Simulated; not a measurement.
The parent structure is InP in the zinc blende structure (space group F-43m, No. 216; a = 5.907 Å). Axes: x, y, z lie along the cube axes.

Structures relaxed with plane-wave PAW DFT at the r2SCAN level (unnamed code 500 eV), no spin-orbit coupling. Each strain is held fixed; under biaxial strain the cell's height along the plane normal is relaxed.

Base:

Simulated powder pattern, Co Kα, λ = 1.79026 Å (kinematic, ideal powder, no thermal factors, no anomalous dispersion; the 14 strongest lines at most, above 2 %, up to 2θ = 90°):

```
2θ (°)  I/Imax (%)    hkl
------  ----------  -----
30.43          100  (111)
35.28           25  (200)
50.76           54  (220)
60.34           43  (311)
63.33          6.6  (222)
74.62          8.6  (400)
82.68           18  (331)
85.33          8.7  (420)
```

After one change:

Simulated powder pattern, Co Kα, λ = 1.79026 Å (kinematic, ideal powder, no thermal factors, no anomalous dispersion; the 18 strongest lines at most, above 2 %, up to 2θ = 90°):

```tsv
2θ (°)	I/Imax (%)
30.56	100
34.81	8.9
35.74	17
50.75	36
51.43	17
59.79	15
61.02	28
63.61	6.5
73.49	3.0
75.71	5.6
82.73	12
83.80	5.9
84.50	3.0
86.10	2.9
86.64	2.8
```

Which of these changes matches the shifts?
(A) tensor shear ε_yz = −0.50 %
(B) biaxial strain −1.70 %, plane normal [111]
(C) uniaxial strain ε_yy = +4.13 %
(D) biaxial strain −1.22 %, plane normal [001]

D, biaxial strain −1.22 %, plane normal [001]. Its volume per atom is 25.47 Å³ against 25.76 Å³, and its space group is I-4m2 (No. 119).

No symmetry-breaking start was tried, so stability is untested.
